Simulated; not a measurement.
CaSe: biaxial strain −0.42 %, plane normal [111], relaxed out of plane

The reference is CaSe in the rock salt structure (space group Fm-3m, No. 225; a = 5.9579 Å). Axes: x, y, z lie along the cube axes.

Perturbation: compressive biaxial strain of 0.42 % in the plane normal to [111], as in epitaxy on a mismatched substrate; the out-of-plane cell vector and the atoms relax.

The values are results of PBE, without spin-orbit coupling, not measurements. k-mesh 10×10×10 (Γ-centred); smearing 0.05 eV (Fermi–Dirac).

| quantity | base | changed | shift |
|---|---|---|---|
| space group | Fm-3m (No. 225) | R-3m (No. 166) | – |
| shortest interatomic distance | 2.979 Å | 2.974 Å | -0.005 Å |
| energy relative to the base (free energy F) | 0 meV/atom | +0.3 meV/atom | +0.3 meV/atom |
| pressure (mean of the normal stresses, compression positive) | 0.00 GPa | 0.26 GPa | +0.26 GPa |
| band gap | 2.08 eV | 2.06 eV | -0.026 eV |
| gap character | – | indirect, Γ → F | – |
| electron mass | 1.4 mₑ along k, 0.29 mₑ across (at X) | 1.4 mₑ along k, 0.29 mₑ across (at X) | – |
| valence-band top at Γ (three highest levels, from the VBM) | 0.00, 0.00, 0.00 eV | 0.00, 0.00, -0.04 eV | – |
| valley order (the lowest conduction-band minima on the path, energy above the VBM, named in the base's zone) | X along ⟨100⟩ 2.08 eV; Γ 3.23 eV | X along [010] 2.06 eV; Γ 3.24 eV | – |
| out-of-plane strain | – | +0.30 % | – |

Final structure (turned so that z lies along the plane normal):

```yaml
crystal:
  lattice:
    - [4.19520, 0.00000, 0.00000]
    - [2.09760, 3.63315, 0.00000]
    - [2.09760, -1.21105, 3.45028]
  atoms:
    - { symbol: Ca, position: [0.00000, 0.00000, 0.00000] }
    - { symbol: Se, position: [0.00000, 0.50000, 0.50000] }
```

Masses are band curvatures over ±0.01 Å⁻¹ around the edge. Along k means along the line from Γ to the band edge. Whether these cells are dynamically stable was not tested. k-point labels follow each cell's own Brillouin zone.
